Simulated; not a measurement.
Consider Mg2FeH6 (space group Fm-3m, No. 225; a = 6.344 Å; non-magnetic).

The values are results of an electronic-structure code, PBEsol, PAW, cutoff 420 eV, no spin-orbit coupling, not measurements.

For the base:

| Property | Result |
|---|---|
| Volume per atom | 7.09 Å³ |
| Electron mass | 0.64, 0.64, 2.9 mₑ (at X) |

Perturbation: cell and atoms relaxed at a pressure of 0.7 GPa.

### Question
What happens to the volume per atom and electron mass?

### Answer
The volume per atom drops by 0.06 Å³, from 7.09 Å³ to 7.03 Å³; the electron mass (principal values) becomes 0.64, 0.64, 3.0 mₑ (at X) (base: 0.64, 0.64, 2.9 mₑ (at X)).

Band values are those at the edges of the band gap. Load acts through the strain it causes; cell and atoms are relaxed under it. Masses are band curvatures over ±0.01 Å⁻¹ around the edge. Whether these cells are dynamically stable was not tested. Seeded moments were not kept for the base. All final runs are without spin polarisation.
